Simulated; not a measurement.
# MgS, thickness series

Consider MgS in the rock salt structure (space group Fm-3m, No. 225; a = 5.230 Å). Axes: x, y, z lie along the cube axes.

Free-standing slabs (2 atom(s) a layer) normal to the z axis with 15 Å of vacuum; in-plane cell held at bulk.

Level of theory: Kohn–Sham DFT with the PBE functional, run with PAW and 420 eV plane waves, no spin-orbit coupling.

Notes on the quantities. excess energy per area of both faces: slab less bulk energy over the cell's area: twice a surface energy.

```csv
change,band gap,gap character,smallest direct gap,excess energy per area of both faces
base,2.76 eV,–,3.60 eV,–
1 layer,2.12 eV,direct at M,–,–
2 layers,3.20 eV,"indirect, Γ–X (64 % along) → Γ",3.28 eV,0.71 J/m²
3 layers,2.75 eV,"indirect, Γ–X (45 % along) → M",3.13 eV,0.83 J/m²
4 layers,2.91 eV,"indirect, Γ → M",3.21 eV,0.79 J/m²
5 layers,2.72 eV,"indirect, Γ → M",3.08 eV,0.80 J/m²
6 layers,…,"indirect, Γ → M",…,0.80 J/m²
7 layers,2.70 eV,"indirect, Γ → M",2.98 eV,0.80 J/m²
```

Fill in the withheld entries from the trend.


- 6 layers, band gap: 2.78 eV
- 6 layers, smallest direct gap: 3.04 eV

Slab and bulk use different k-meshes, which limits the precision of the excess energy. Stability against distortions was not tested. Labels are those of the standard path for the cell's own space group.
